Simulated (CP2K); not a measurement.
A self-consistent single point of KInO2 (R3m, 4 atoms in the cell) with CP2K

Method: PBEsol, GPW, DZVP-MOLOPT-SR-GTH basis, GTH-PBE potentials (GTH_POTENTIALS) in CP2K.

Input:

```
&GLOBAL
  PROJECT calc
  RUN_TYPE ENERGY_FORCE
  PRINT_LEVEL MEDIUM
&END GLOBAL
&FORCE_EVAL
  METHOD Quickstep
  STRESS_TENSOR ANALYTICAL
  &DFT
    BASIS_SET_FILE_NAME BASIS_MOLOPT
    POTENTIAL_FILE_NAME GTH_POTENTIALS
    &QS
      METHOD GPW
      EPS_DEFAULT 1E-10
    &END QS
    &MGRID
      CUTOFF 500
      REL_CUTOFF 50
      NGRIDS 5
    &END MGRID
    &SCF
      SCF_GUESS ATOMIC
      EPS_SCF 1E-6
      MAX_SCF 100
      ADDED_MOS 7
      &DIAGONALIZATION
        ALGORITHM STANDARD
      &END DIAGONALIZATION
      &MIXING
        METHOD BROYDEN_MIXING
        ALPHA 0.2
        NBUFFER 8
        BETA 1.5
      &END MIXING
    &END SCF
    &KPOINTS
      SCHEME MONKHORST-PACK 4 4 4
      GAMMA_CENTERED T
    &END KPOINTS
    &XC
      &XC_FUNCTIONAL
        &PBE
          PARAMETRIZATION PBESOL
        &END PBE
      &END XC_FUNCTIONAL
    &END XC
    &PRINT
      &MO
        EIGENVALUES T
        OCCUPATION_NUMBERS T
        NDIGITS 8
        FILENAME mo
        &EACH
          QS_SCF 0
        &END EACH
        ADD_LAST NUMERIC
      &END MO
      &MULLIKEN ON
      &END MULLIKEN
    &END PRINT
  &END DFT
  &SUBSYS
    &CELL
      A 6.38633700 0.00000000 0.00000000
      B 5.53031200 3.19389400 0.00000000
      C 5.53031100 1.48223100 2.82912600
      PERIODIC XYZ
    &END CELL
    &COORD
      SCALED
      K        0.50273500     0.50273500     0.50273500
      In       0.00000000     0.00000000     0.00000000
      O        0.27127200     0.27127200     0.27127200
      O        0.72872800     0.72872800     0.72872800
    &END COORD
    &KIND K
      BASIS_SET DZVP-MOLOPT-SR-GTH
      POTENTIAL GTH-PBE-q9
    &END KIND
    &KIND In
      BASIS_SET DZVP-MOLOPT-SR-GTH
      POTENTIAL GTH-PBE-q13
    &END KIND
    &KIND O
      BASIS_SET DZVP-MOLOPT-SR-GTH
      POTENTIAL GTH-PBE-q6
    &END KIND
  &END SUBSYS
  &PRINT
    &FORCES ON
    &END FORCES
    &STRESS_TENSOR ON
    &END STRESS_TENSOR
  &END PRINT
&END FORCE_EVAL
```

The program printed (abridged):

```
 GLOBAL| Method name                                                        CP2K
 GLOBAL| Project name                                                       calc
 GLOBAL| Run type                                                   ENERGY_FORCE

 CELL| Volume [angstrom^3]:                                            57.706485
 CELL| Vector a [angstrom]:       6.386     0.000     0.000   |a| =     6.386337
 CELL| Vector b [angstrom]:       5.530     3.194     0.000   |b| =     6.386338
 CELL| Vector c [angstrom]:       5.530     1.482     2.829   |c| =     6.386337
 CELL| Angle (b,c), alpha [degree]:                                    30.007521
 CELL| Angle (a,c), beta  [degree]:                                    30.007521
 CELL| Angle (a,b), gamma [degree]:                                    30.007512
 CELL| Numerically orthorhombic:                                              NO
 CELL| Periodicity                                                           XYZ

 DFT| Spin restricted Kohn-Sham (RKS) calculation                            RKS
 DFT| Multiplicity                                                             1
 DFT| Number of spin states                                                    1
 DFT| Charge                                                                   0
 DFT| XC density smoothing                                                  NONE
 DFT| XC derivatives                                                          PW

 QS| Method:                                                                 GPW
 QS| Density plane wave grid type                        NON-SPHERICAL FULLSPACE
 QS| Number of grid levels:                                                    5
 QS| Density cutoff [a.u.]:                                                250.0
 QS| Multi grid cutoff [a.u.]: 1) grid level                               250.0
   [... lines left out ...]
 BRILLOUIN| Wavefunction type                                            COMPLEX
 BRILLOUIN| List of Kpoints [2 Pi/Bohr]                                       36
 BRILLOUIN| Number           Weight            X              Y              Z
 BRILLOUIN|     1           0.03125       -0.25000       -0.25000       -0.25000
 BRILLOUIN|     2           0.03125       -0.25000       -0.25000        0.00000
 BRILLOUIN|     3           0.03125       -0.25000       -0.25000        0.25000
   [... 33 lines left out ...]
 *******************************************************************************

 Extrapolation method: initial_guess

 Re-scaling the density matrix to get the right number of electrons
                  # Electrons              Trace(P)               Scaling factor
                           34                34.000                        1.000

 Number of electrons:                                                         34
 Number of occupied orbitals:                                                 17
 Number of molecular orbitals:                                                24

 Number of orbital functions:                                                 65
 Number of independent orbital functions:                                     65
 SCF WAVEFUNCTION OPTIMIZATION

  Step     Update method      Time    Convergence         Total energy    Change
     1 NoMix/Diag. 0.20E+00      -     2.09360022      -116.7224698413 -1.17E+02
     2 Broy./Diag. 0.20E+00      -     0.09652066      -113.3994252545  3.32E+00
     3 Broy./Diag. 0.20E+00      -     0.20876127      -115.2428368375 -1.84E+00
     4 Broy./Diag. 0.20E+00      -     0.02411426      -116.8722744971 -1.63E+00
     5 Broy./Diag. 0.20E+00      -     0.07194070      -116.3282004224  5.44E-01
     6 Broy./Diag. 0.20E+00      -     0.00332082      -116.4472528048 -1.19E-01
     7 Broy./Diag. 0.20E+00      -     0.00340413      -116.4531347487 -5.88E-03
   [... 8 lines left out ...]
    16 Broy./Diag. 0.20E+00      -     0.00011211      -116.4651392488  1.08E-04
    17 Broy./Diag. 0.20E+00      -     0.00001135      -116.4650450404  9.42E-05
    18 Broy./Diag. 0.20E+00      -     0.00001215      -116.4649626753  8.24E-05
    19 Broy./Diag. 0.20E+00      -     0.00000344      -116.4649814334 -1.88E-05
    20 Broy./Diag. 0.20E+00      -     0.00000077      -116.4650172552 -3.58E-05
  *** SCF run converged in    20 steps ***

  Electronic density on regular grids:        -33.9999999960        0.0000000040
  Core density on regular grids:               33.9999999978       -0.0000000022
  Total charge density on r-space grids:        0.0000000018
  Total charge density g-space grids:           0.0000000018

  Overlap energy of the core charge distribution:               0.00000000007232
  Self energy of the core charge distribution:               -230.12759026538814
  Core Hamiltonian energy:                                     65.40492666684420
  Hartree energy:                                              66.93848630122521
  Exchange-correlation energy:                                -18.68083995797870

  Total energy:                                              -116.46501725522509

                     Mulliken Population Analysis

 #  Atom  Element  Kind  Atomic population                           Net charge
       1     K        1          8.668164                              0.331836
       2     In       2         11.992089                              1.007911
       3     O        3          6.671923                             -0.671923
       4     O        3          6.667824                             -0.667824
 # Total charge                             34.000000                 -0.000000

 ENERGY| Total FORCE_EVAL ( QS ) energy [hartree]           -116.465021628720805

 FORCES| Atomic forces [hartree/bohr]
 FORCES|   Atom     x               y               z               |f|
 FORCES|      1 -4.56209874E-03 -1.22266128E-03 -7.39615772E-04   4.78065654E-03
 FORCES|      2  4.63326321E-03  1.24192449E-03  7.51631490E-04   4.85535316E-03
 FORCES|      3 -6.62914208E-03 -1.77693717E-03 -1.07518477E-03   6.94687359E-03
 FORCES|      4  6.54933086E-03  1.75535645E-03  1.06176691E-03   6.86311591E-03
 FORCES| Sum    -8.64675427E-06 -2.31750665E-06 -1.40214619E-06
 FORCES| Total atomic force                                       9.06108219E-06

 STRESS| Analytical stress tensor [bar]
 STRESS|                        x                   y                   z
 STRESS|      x        1.11186131835E+04  -4.47224669575E+03  -2.70400992492E+03
 STRESS|      y       -4.47224669575E+03   2.66057120293E+04  -7.25128568574E+02
 STRESS|      z       -2.70400992492E+03  -7.25128568574E+02   2.73624070526E+04
 STRESS| 1/3 Trace                                             2.16955774218E+04
```

The run converged in 20 iterations.

The starting cell comes from a database of computed structures (which also holds hypothetical and non-ambient phases and stackings), without a prior relaxation at this level. Its lattice was rescaled by up to half a per cent. One atom was moved a little off its site on purpose. Values carry the incompleteness of an atom-centred basis. The potentials were made for another functional than the one used.

Cost on one core of a shared machine: roughly 3 min.
